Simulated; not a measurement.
Start of a relaxation of MgI2 on MgI2 (MgI2 octahedral (1T)):

```xyz
6
Lattice="4.1333 0.0000 0.0000 -2.0667 3.5795 0.0000 0.0000 0.0000 27.9000" Properties=species:S:1:pos:R:3 pbc="T T T"
I      2.0667     1.1932     9.0000
Mg     0.0000     0.0000    10.7000
I      0.0000     2.3864    12.4000
I      2.0667     1.1932    15.5000
Mg     0.0000     0.0000    17.2000
I      0.0000     2.3864    18.9000
```

All values below come from PBE (plane waves to 420 eV, PAW). Spin–orbit coupling is left out. Its k-point mesh 9×9×1, Fermi–Dirac width 0.01 eV. A dipole correction is on.

Without a dispersion term the force test is met over a range of spacings. Held fixed: the whole cell; free forces relaxed under 0.012 eV/Å.

What does it relax into, and how much energy is released?

The energy falls by 0.130 eV, and the end has space group P-3m1, which the start had and the run cannot lower; the largest move of an atom within the cell is 0.709 Å (I4).

```xyz
6
Lattice="4.1333 0.0000 0.0000 -2.0667 3.5795 0.0000 0.0000 0.0000 27.9000" Properties=species:S:1:pos:R:3 pbc="T T T"
I      2.0667     1.1932     8.2939
Mg     0.0000     0.0000     9.9924
I      0.0000     2.3864    11.6910
I      2.0667     1.1932    16.2090
Mg     0.0000     0.0000    17.9076
I      0.0000     2.3864    19.6061
```
